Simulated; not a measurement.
## A computed series for SiO2: pressure series

Consider SiO₂ (space group P3_121, No. 152; a = 4.948 Å, c = 5.441 Å).

Cell and atoms are relaxed at each pressure.

Computed with PBEsol, no spin-orbit coupling, earlier PAW set.

```tsv
variant	band gap	gap character	smallest direct gap	width of the top valence band
base	5.72 eV	indirect, K → Γ	6.03 eV	0.57 eV
pressure −2 GPa	(withheld)	indirect, M → Γ	(withheld)	(withheld)
pressure −1 GPa	5.64 eV	indirect, K → Γ	5.98 eV	0.58 eV
pressure 1.8 GPa	5.85 eV	indirect, K → Γ	6.11 eV	0.55 eV
pressure 4.2 GPa	5.99 eV	indirect, K → Γ	6.19 eV	0.51 eV
pressure 9 GPa	6.23 eV	indirect, M → Γ	6.34 eV	0.44 eV
pressure 30 GPa	6.69 eV	indirect, M → Γ	6.88 eV	0.68 eV
```

### Question
Complete the table.

### Answer

- pressure −2 GPa, band gap: 5.51 eV
- pressure −2 GPa, smallest direct gap: 5.75 eV
- pressure −2 GPa, width of the top valence band: 0.64 eV

Load acts through the strain it causes; cell and atoms are relaxed under it. No phonon test of stability was made. Competing high-pressure phases were not computed.
